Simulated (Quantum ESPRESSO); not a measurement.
Output of a Quantum ESPRESSO run (abridged):

```
     Message from routine setup:
     using ibrav=0 with symmetry is DISCOURAGED, use correct ibrav instead
     G-vector sticks info
     --------------------
     sticks:   dense  smooth     PW     G-vecs:    dense   smooth      PW
     Sum         885     885    261                19933    19933    3239

     bravais-lattice index     =            0
     lattice parameter (alat)  =       5.2821  a.u.
     unit-cell volume          =     147.3714 (a.u.)^3
     number of atoms/cell      =            2
     number of atomic types    =            2
     number of electrons       =        20.00
     number of Kohn-Sham states=           14
     kinetic-energy cutoff     =     100.0000  Ry
     charge density cutoff     =     400.0000  Ry
     scf convergence threshold =      1.0E-10
     mixing beta               =       0.7000
     number of iterations used =            8  plain     mixing
     Exchange-correlation= PBE
                           (   1   4   3   4   0   0   0)

     crystal axes: (cart. coord. in units of alat)
               a(1) = (   1.000000   0.000000   0.000000 )
               a(2) = (   0.000000   1.000000   0.000000 )
               a(3) = (   0.000000   0.000000   1.000000 )

     reciprocal axes: (cart. coord. in units 2 pi/alat)
               b(1) = (  1.000000  0.000000  0.000000 )
               b(2) = (  0.000000  1.000000  0.000000 )
               b(3) = (  0.000000  0.000000  1.000000 )

     ./Al.upf
     Pseudo is Norm-conserving + core correction, Zval =  3.0
     Using radial grid of 1876 points,  6 beta functions with:

     ./Co.upf
     Pseudo is Norm-conserving + core correction, Zval = 17.0
     Using radial grid of 1388 points,  6 beta functions with:

     atomic species   valence    mass     pseudopotential
     Al                3.00    26.98150     Al( 1.00)
     Co               17.00    58.93320     Co( 1.00)

     48 Sym. Ops., with inversion, found

   Cartesian axes

     site n.     atom                  positions (alat units)
         1        Al     tau(   1) = (   0.0000000   0.0000000   0.0000000  )
         2        Co     tau(   2) = (   0.5000000   0.5000000   0.5000000  )

   Crystallographic axes

     site n.     atom                  positions (cryst. coord.)
         1        Al     tau(   1) = (  0.0000000  0.0000000  0.0000000  )
         2        Co     tau(   2) = (  0.5000000  0.5000000  0.5000000  )

     number of k points=    35  Gaussian smearing, width (Ry)=  0.0200
                       cart. coord. in units 2pi/alat
        k(    1) = (   0.0000000   0.0000000   0.0000000), wk =   0.0027435
        k(    2) = (   0.0000000   0.0000000   0.1111111), wk =   0.0164609
        k(    3) = (   0.0000000   0.0000000   0.2222222), wk =   0.0164609
   [... 32 lines left out ...]

     Dense  grid:    19933 G-vectors     FFT dimensions: (  36,  36,  36)

     Initial potential from superposition of free atoms

     starting charge      19.9973, renormalised to      20.0000

     Self-consistent Calculation

     iteration #  1     ecut=   100.00 Ry     beta= 0.70
     Davidson diagonalization with overlap

---- Real-time Memory Report at c_bands before calling an iterative solver
            69 MiB given to the printing process from OS
            35 MiB allocation reported by mallinfo(arena+hblkhd)
------------------
     ethr =  1.00E-02,  avg # of iterations =  4.1

     Threshold (ethr) on eigenvalues was too large:
     Diagonalizing with lowered threshold

     Davidson diagonalization with overlap

---- Real-time Memory Report at c_bands before calling an iterative solver
            72 MiB given to the printing process from OS
            35 MiB allocation reported by mallinfo(arena+hblkhd)
------------------
     ethr =  5.89E-04,  avg # of iterations =  1.5

     total energy              =    -310.73214109 Ry
     estimated scf accuracy    <       0.11255943 Ry

     iteration #  2     ecut=   100.00 Ry     beta= 0.70
     Davidson diagonalization with overlap

---- Real-time Memory Report at c_bands before calling an iterative solver
            76 MiB given to the printing process from OS
            42 MiB allocation reported by mallinfo(arena+hblkhd)
------------------
     ethr =  5.63E-04,  avg # of iterations =  3.3

     total energy              =    -310.66433014 Ry
     estimated scf accuracy    <       0.98818926 Ry

     iteration #  3     ecut=   100.00 Ry     beta= 0.70
     Davidson diagonalization with overlap

---- Real-time Memory Report at c_bands before calling an iterative solver
            76 MiB given to the printing process from OS
            42 MiB allocation reported by mallinfo(arena+hblkhd)
------------------
     ethr =  5.63E-04,  avg # of iterations =  2.4

     total energy              =    -310.79176007 Ry
     estimated scf accuracy    <       0.00137707 Ry

   [... 6 blocks of this kind left out ...]

     iteration # 10     ecut=   100.00 Ry     beta= 0.70
     Davidson diagonalization with overlap

---- Real-time Memory Report at c_bands before calling an iterative solver
            78 MiB given to the printing process from OS
            46 MiB allocation reported by mallinfo(arena+hblkhd)
------------------
     ethr =  3.87E-11,  avg # of iterations =  1.0

     total energy              =    -310.79222921 Ry
     estimated scf accuracy    <          5.3E-10 Ry

     iteration # 11     ecut=   100.00 Ry     beta= 0.70
     Davidson diagonalization with overlap

---- Real-time Memory Report at c_bands before calling an iterative solver
            78 MiB given to the printing process from OS
            46 MiB allocation reported by mallinfo(arena+hblkhd)
------------------
     ethr =  2.66E-12,  avg # of iterations =  2.3

     End of self-consistent calculation

          k = 0.0000 0.0000 0.0000 (  2517 PWs)   bands (ev):

   -79.1158 -42.3910 -42.3910 -42.3910   4.2455  12.4927  12.4927  14.8687
    14.8687  14.8687  21.9901  21.9901  21.9901  24.7191

     occupation numbers
     1.0000   1.0000   1.0000   1.0000   1.0000   1.0000   1.0000   1.0000
     1.0000   1.0000   0.0000   0.0000   0.0000   0.0000

          k = 0.0000 0.0000 0.1111 (  2489 PWs)   bands (ev):

   -79.1154 -42.3973 -42.3905 -42.3905   4.4893  12.4658  12.5624  14.7361
    14.7361  14.8830  20.1551  22.3275  22.3275  24.6724

     occupation numbers
     1.0000   1.0000   1.0000   1.0000   1.0000   1.0000   1.0000   1.0000
     1.0000   1.0000   0.0000   0.0000   0.0000   0.0000

   [... 33 blocks of this kind left out ...]

     the Fermi energy is    15.6861 ev

!    total energy              =    -310.79222921 Ry
     estimated scf accuracy    <          5.7E-11 Ry
     smearing contrib. (-TS)   =      -0.00183903 Ry
     internal energy E=F+TS    =    -310.79039018 Ry

     The total energy is F=E-TS. E is the sum of the following terms:
     one-electron contribution =    -178.78644795 Ry
     hartree contribution      =     102.04608107 Ry
     xc contribution           =     -58.49167636 Ry
     ewald contribution        =    -175.55834695 Ry

     convergence has been achieved in  11 iterations

     Forces acting on atoms (cartesian axes, Ry/au):

     atom    1 type  1   force =     0.00000000    0.00000000    0.00000000
     atom    2 type  2   force =     0.00000000    0.00000000    0.00000000

     Total force =     0.000000     Total SCF correction =     0.000000

          total   stress  (Ry/bohr**3)                   (kbar)     P=      123.13
   0.00083700   0.00000000   0.00000000          123.13        0.00        0.00
   0.00000000   0.00083700   0.00000000            0.00      123.13        0.00
   0.00000000   0.00000000   0.00083700            0.00        0.00      123.13

   JOB DONE.
```

Problem. Write an input that gives this output.

Solution. Other spellings and defaults could give the same log, and not every line can be read from it. The input that was run (DFT, PBE, plane waves, PseudoDojo standard norm-conserving (PBE) pseudopotentials):

```fortran
&control
    calculation = 'scf'
    outdir = './tmp/'
    pseudo_dir = './'
    verbosity = 'high'
    tprnfor = .true.
    tstress = .true.
/
&system
    ibrav = 0
    nat = 2
    ntyp = 2
    ecutwfc = 100
    occupations = 'smearing'
    smearing = 'gauss'
    degauss = 0.019992
/
&electrons
    conv_thr = 1.0d-10
/
ATOMIC_SPECIES
Al    26.9815  Al.upf
Co    58.9332  Co.upf
ATOMIC_POSITIONS angstrom
Al    0.0000000000    0.0000000000    0.0000000000
Co    1.3975765000    1.3975765000    1.3975765000
K_POINTS automatic
9 9 9  0 0 0
CELL_PARAMETERS angstrom
   2.7951530000     0.0000000000     0.0000000000
   0.0000000000     2.7951530000     0.0000000000
   0.0000000000     0.0000000000     2.7951530000
```

The starting cell comes from a database of computed structures (which also holds hypothetical and non-ambient phases and stackings), without a prior relaxation at this level. Its lattice was rescaled by a random factor within 2.5 % of one. Spin polarisation is off. With a pressure of about 12 GPa the cell is away from its equilibrium volume at this level.
